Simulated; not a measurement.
**YN: strain along the normal**

YN (rock salt, Fm-3m, 14.667 Å³/atom at rest) under an equal strain ε in the (001) plane with the normal axis free, as in a coherent film. r2SCAN in a plane-wave DFT program (PAW, default set), 500 eV, 12×12×12 Γ-centred mesh, Fermi-Dirac smearing 0.05 eV; ions are relaxed within the symmetry of each cell.

Here s stands for strain and y for normal strain.

```csv
strain (%),normal strain (%)
-3.00,?
-1.50,0.80
-1.00,0.53
-0.50,0.26
0.00,0.00
0.50,-0.26
1.00,-0.51
1.50,-0.75
```

Task: Fit y against s with a straight line, and predict the withheld value at s = -3.00.

Result: Means: s 0, y 0.010. About the means, the sum of products is -3.6250 and the sum of squares of s is 7.0000; the slope is their ratio. Least squares gives y = 0.010 - 0.5179·s. Residuals (row less fit): 0.013, 0.002, -0.009, -0.010, -0.011, -0.002, 0.017; standard error 0.012 (degrees of freedom: 5). The slope, -0.52, is the elastic response of the normal axis, −2C12/C11 for this plane. At the withheld row, y = 0.010 - 0.5179 × (-3.0) = 1.564%. The calculation gives 1.64%, 0.076% above the prediction (3.2 % of the range of y, the withheld value included). The row lies outside the fitted rows, so this is an extrapolation. From the scatter of the fitted rows alone, a prediction at this place has a standard error of 0.019%, so the miss is 4.0 times that.

One order more, fitted to all 13 runs of the series, follows each within 0.01, so the miss is the next term of a smooth law. Rows are the converged runs of the series near zero and its far end; series whose fitted rows scatter by over a few per cent of the range, as at a crossing or softening among them, aren't shown in this form. Most that stay on the fit to the last digits aren't either.
